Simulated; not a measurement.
Step 1 of the relaxation of Cs on the Br site in orthorhombic CsPbBr3, charge 0: positions (Å) and forces (eV/Å). All values below come from PBE, PAW (plane waves to 420 eV). 1×2×1 shifted k-points, no spin polarisation. The relaxation began from the geometry relaxed at the charge before, with small random moves.

```
80
Lattice="17.0620 0.0000 0.0000 0.0000 11.8935 0.0000 0.0000 0.0000 16.5253" Properties=species:S:1:pos:R:3:forces:R:3 pbc="T T T"
Cs     0.4986     3.0092     8.1340    0.0026    0.0130   -0.0053
Cs     4.0787     9.0889     4.2782   -0.0147   -0.0234   -0.0125
Cs     4.8386     2.9994     4.2699    0.0010    0.0180   -0.0169
Cs     8.2004     8.9294     0.0803   -0.0004   -0.0074   -0.0012
Pb     0.1316    -0.0032     4.2068   -0.0217    0.0095   -0.0138
Pb     0.1705     6.0950     4.4113    0.1535   -0.0226   -0.1968
Pb     4.2598     0.0178     0.0650   -0.0022    0.0262   -0.0199
Pb     4.5236     6.0189     0.0787   -0.3089   -0.0394    0.0710
Br     0.3453     8.9890     4.9597    0.0024    0.0572    0.0307
Cs     0.6745     5.2621     0.5777    0.0860    0.0246    0.0731
Br     1.8184    10.9760     1.7345   -0.0135    0.0185    0.0001
Br     2.5921     0.5383     5.7912    0.0330   -0.0039    0.0201
Br     2.7145     5.5799     5.8023    0.0484   -0.0093    0.0593
Br     3.6422     3.0560     0.6005   -0.0021   -0.0857    0.0193
Br     4.5007     8.9592     7.8870   -0.0015    0.0051   -0.0065
Br     5.9674     6.3527     2.5766    0.0519    0.0246    0.0734
Br     5.9984    11.6336     2.4853   -0.0066   -0.0031   -0.0018
Br     6.8423     0.4841     6.6745    0.0193   -0.0011   -0.0154
Br     6.8969     5.5572     6.7017    0.0144    0.0058   -0.0225
Br     8.4735     3.0209     3.6279   -0.0078   -0.0132   -0.0086
Cs    -0.0541     1.6112    16.5962    0.0234   -0.0125    0.0036
Cs     3.7768     8.9568    12.3117    0.0042   -0.0154    0.0008
Cs     4.6434     3.0092    12.6117    0.0075    0.0097    0.0166
Cs     8.1671     8.9312     8.4807    0.0047   -0.0116    0.0138
Pb     0.0017    -0.0173    12.2107   -0.0130    0.0021    0.0078
Pb     0.0401     5.9402    12.3019    0.0347    0.0061   -0.0079
Pb     4.3406     0.0521     8.3206   -0.0239    0.0073    0.0228
Pb     4.3710     5.9673     8.3564    0.0213   -0.0075    0.0005
Br     0.0793     8.9163    12.7863   -0.0026    0.0033    0.0023
Br     1.7379     6.3594     9.8582   -0.0209   -0.0057    0.0229
Br     1.7215    11.4679     9.8389    0.0222    0.0073   -0.0072
Br     2.3760     0.3089    14.1514   -0.0060    0.0007   -0.0062
Br     2.5356     5.7637    14.1009    0.0141    0.0029   -0.0162
Br     4.1610     3.0056     8.8995   -0.0041   -0.0126    0.0062
Br     4.5472     8.9431    16.0042    0.0128    0.0878   -0.0142
Br     5.9919     6.3883    10.8710   -0.0539    0.0037   -0.0188
Br     5.9471    11.5249    10.8135   -0.0255    0.0003   -0.0210
Br     6.7004     0.5959    14.8816   -0.0029   -0.0047    0.0006
Br     6.8264     5.5383    14.9592    0.1356   -0.0137   -0.1009
Br     8.3372     3.0167    11.8224    0.0023   -0.0190   -0.0116
Cs     9.0978     3.0158     8.1893    0.0059    0.0090   -0.0030
Cs    12.3552     8.9576     3.9579    0.0014   -0.0086   -0.0002
Cs    13.4155     3.0315     4.3187    0.0065    0.0145    0.0128
Cs    16.2165     9.1278    -0.2134    0.0080   -0.0125    0.0164
Pb     8.5436     0.0496     4.2077   -0.0059    0.0260   -0.0083
Pb     8.5990     5.9713     4.2266   -0.0344   -0.0102   -0.0022
Pb    12.6339     0.0202    -0.0040    0.0036   -0.0130   -0.0018
Pb    12.7779     5.9518     0.0233    0.0273    0.0131    0.0401
Br     8.6287     8.9723     4.7219    0.0015   -0.0015    0.0098
Br    10.3272     6.3443     1.7318   -0.0075    0.0023    0.0083
Br    10.2137    11.5262     1.7002   -0.0057   -0.0019    0.0058
Br    11.1115     0.4901     5.6930    0.0243   -0.0039    0.0159
Br    11.1347     5.5645     5.7525    0.0506   -0.0049    0.0216
Br    12.9418     2.9690     0.6067    0.0065    0.0113    0.0024
Br    12.8283     8.9551     7.6564    0.0055    0.0262   -0.0120
Br    14.8896     6.6370     2.3201   -0.0789   -0.0052   -0.0752
Br    14.7529    11.4896     2.2539   -0.0287   -0.0057   -0.0133
Br    15.3290     0.5024     6.4874    0.0146   -0.0048   -0.0185
Br    15.3109     5.6264     6.5244   -0.0845   -0.0020    0.0715
Br    17.1243     3.0565     3.4603   -0.0052   -0.0350    0.0062
Cs     9.0972     3.0128    16.4811   -0.0132    0.0081   -0.0112
Cs    12.3410     9.0176    12.2512   -0.0114   -0.0111   -0.0107
Cs    13.2192     3.0211    12.3897   -0.0064    0.0040   -0.0121
Cs    16.4855     8.9022     8.5051   -0.0005   -0.0126   -0.0002
Pb     8.4790     0.0742    12.4246   -0.0064    0.0012   -0.0051
Pb     8.5596     5.9674    12.4171   -0.0210    0.0048   -0.0039
Pb    12.7743     0.0157     8.1930    0.0035    0.0229   -0.0126
Pb    12.7988     5.9907     8.2772    0.0048   -0.0230   -0.0412
Br     8.6690     8.9756    12.9302    0.0045    0.0134    0.0162
Br    10.3425     6.3260    10.0346   -0.0195   -0.0005    0.0348
Br    10.3281    11.5743     9.9913   -0.0239    0.0013    0.0202
Br    10.9239     0.6242    14.1494    0.0192    0.0030    0.0188
Br    11.0533     5.4463    14.1771    0.0400   -0.0043    0.0459
Br    12.7779     3.0006     8.7134   -0.0028   -0.0367    0.0141
Br    12.5860     8.9255    15.9987    0.0052    0.0013   -0.0060
Br    14.5419     6.3939    10.7263   -0.0056    0.0089    0.0054
Br    14.5805    11.4481    10.5494   -0.0059    0.0002    0.0094
Br    14.8560     0.0677    14.4100    0.0190    0.0008   -0.0027
Br    15.2655     5.5866    14.7485   -0.0390    0.0134   -0.0537
Br    16.9601     2.9624    11.8292   -0.0084   -0.0100   -0.0009
```

The cell's energy here lies 0.31 eV above the relaxed end, reached after 16 steps.
